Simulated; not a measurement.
O on monolayer 1H MoS2, one in a 3x3 cell, energies for each (79.0 Å²). Energies are against ½ O2(g), without zero-point or thermal terms; each row is named by its start.

Host crystal: monolayer 1H MoS2, with a band gap (PBE, scalar-relativistic without spin-orbit coupling).

Computed with PBE (plane waves to 420 eV, PAW).

Slab: 28 atoms; k 2x2x1, smearing 0.01 eV, dipole-corrected; 1 atoms held, the rest relaxed; each run with such symmetry as its start has; spin-polarised, no spin-orbit, no U, no dispersion correction.

A negative adsorption energy means that the adsorbate is more stable on the surface than in its reference. Starts that drift may end in the same place. The run from the hollow kept a mirror plane, which may hold O at a saddle point between two S atoms, so its row isn't shown to be a stable site. Heights count from the host atoms within 0.3 Å of the top one.

```csv
starting site,E_ads (eV),height (Å),nearest host atom (Å),bonded to,change of the vacuum step (eV),lateral drift (Å),moment (μB)
top S,-0.48,1.40,S 1.49,S,0.49,0.0,0.0
over Mo at depth 1.6 Å,0.90,0.47,S 1.58,Mo + S,0.03,0.8,0.0
hollow S-S-S,2.04,1.16,S 1.80,2 S,0.21,0.7,0.0
bridge S-S (span 3.2 Å),-0.48,1.40,S 1.49,S,0.49,1.6,0.0
```
